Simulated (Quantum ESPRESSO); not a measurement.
A self-consistent single point of RhCl₃ (P1, 8 atoms in the cell) with Quantum ESPRESSO.

Method: LDA (PZ), GBRV 1.5 ultrasoft (LDA) pseudopotentials (plane waves; Quantum ESPRESSO).

The change in words: atoms moved at random. Reference geometry:
```
RhCl3
1.0
    3.00027    -5.19655     0.00000
    3.00027     5.19655     0.00000
   -1.95987     0.00000     5.88313
Rh Cl
2 6
Cartesian
  3.00027   3.46464   0.00000
  3.00027  -3.46464   0.00000
  4.05409  -1.82617   1.31294
 -0.01341   1.82617   4.57019
 -0.01341  -1.82617   4.57019
  4.05409   1.82617   1.31294
  3.14907   0.00000   4.56636
  0.89160   0.00000   1.31676
```

Reference input (self-consistent single point, DFT, LDA (PZ), plane waves, GBRV 1.5 ultrasoft (LDA) pseudopotentials): ecutwfc = 40 Ry; ecutrho = 320 Ry; occupations = fixed; potentials = {Rh: rh_lda_v1.4.uspp.F.UPF, Cl: cl_lda_v1.4.uspp.F.UPF}; K_POINTS = automatic 4 4 3 0 0 0; nbnd = 40; conv_thr = 1e-10 Ry; mixing_beta = 0.4. This run's input differs from it in these lines:

```diff
@@ -30,10 +30,10 @@
 ATOMIC_POSITIONS angstrom
-Rh    3.0002750000    3.4646438160    0.0000000000
-Rh    3.0002750000   -3.4646438160    0.0000000000
-Cl    4.0540868231   -1.8261716010    1.3129372294
-Cl   -0.0134098231    1.8261716010    4.5701887706
-Cl   -0.0134098231   -1.8261716010    4.5701887706
-Cl    4.0540868231    1.8261716010    1.3129372294
-Cl    3.1490738454    0.0000000000    4.5663647387
-Cl    0.8916031546    0.0000000000    1.3167612613
+Rh    3.0217271458    3.4356106911   -0.0126722534
+Rh    2.9440404965   -3.4062969526    0.0216969687
+Cl    4.0180668646   -1.8204657891    1.3440766153
+Cl    0.0418749094    1.8034314982    4.5806489686
+Cl    0.0176953798   -1.8067157178    4.5623583299
+Cl    4.0726713904    1.8462302840    1.2619775920
+Cl    3.1819921121   -0.0576920981    4.5665471156
+Cl    0.8245167420    0.0058980843    1.3247505464
 K_POINTS automatic
```

Output, abridged:

```
     Self-consistent Calculation

     iteration #  1     ecut=    40.00 Ry     beta= 0.40

---- Real-time Memory Report at c_bands before calling an iterative solver
           609 MiB given to the printing process from OS
           159 MiB allocation reported by mallinfo(arena+hblkhd)
------------------

     Threshold (ethr) on eigenvalues was too large:
     Diagonalizing with lowered threshold

---- Real-time Memory Report at c_bands before calling an iterative solver
           711 MiB given to the printing process from OS
           197 MiB allocation reported by mallinfo(arena+hblkhd)
------------------

   [... lines left out ...]
           734 MiB given to the printing process from OS
           216 MiB allocation reported by mallinfo(arena+hblkhd)
------------------

     negative rho (up, down):  1.948E-01 0.000E+00

     total energy              =    -542.77703994 Ry
     estimated scf accuracy    <          2.9E-10 Ry

     iteration # 14     ecut=    40.00 Ry     beta= 0.40

---- Real-time Memory Report at c_bands before calling an iterative solver
           735 MiB given to the printing process from OS
           216 MiB allocation reported by mallinfo(arena+hblkhd)
------------------

     negative rho (up, down):  1.948E-01 0.000E+00
     End of self-consistent calculation

     highest occupied, lowest unoccupied level (ev):     4.7108    5.9627

!    total energy              =    -542.77703994 Ry
     estimated scf accuracy    <          8.4E-11 Ry

     convergence has been achieved in  14 iterations

     negative rho (up, down):  1.948E-01 0.000E+00

     Forces acting on atoms (cartesian axes, Ry/au):

     atom    1 type  1   force =    -0.01794391    0.02330699    0.00946136
     atom    2 type  1   force =     0.05818683   -0.04807330   -0.02658707
     atom    3 type  2   force =     0.01765247   -0.00673067   -0.02679426
     atom    4 type  2   force =    -0.02298065    0.00608294    0.01921405
     atom    5 type  2   force =    -0.01502744   -0.00112169    0.01505642
     atom    6 type  2   force =    -0.01567416   -0.00013885    0.01024194
   [... lines left out ...]
     Total force =     0.105779     Total SCF correction =     0.000014
   [... lines left out ...]

     negative rho (up, down):  1.948E-01 0.000E+00
          total   stress  (Ry/bohr**3)                   (kbar)     P=      -40.15
  -0.00027106  -0.00003924   0.00006362          -39.87       -5.77        9.36
  -0.00003924  -0.00028450  -0.00005801           -5.77      -41.85       -8.53
   0.00006362  -0.00005801  -0.00026323            9.36       -8.53      -38.72

   JOB DONE.
```

The run converged in 14 iterations. Against the reference run the free energy rises by 19.3 meV/atom, the pressure goes from -4.71 to -4.01 GPa, the largest force goes from 0.546 to 2.057 eV/Å and the gap on the mesh goes from 1.390 to 1.252 eV.

The starting cell comes from a database of computed structures (which also holds hypothetical and non-ambient phases and stackings), without a prior relaxation at this level. For this run, on top of that: atoms moved at random. With a pressure of about -4 GPa the cell is away from its equilibrium volume at this level. Forces in this geometry exceed 1 eV/Å.

Cost on one core of a shared machine: roughly 3 min.
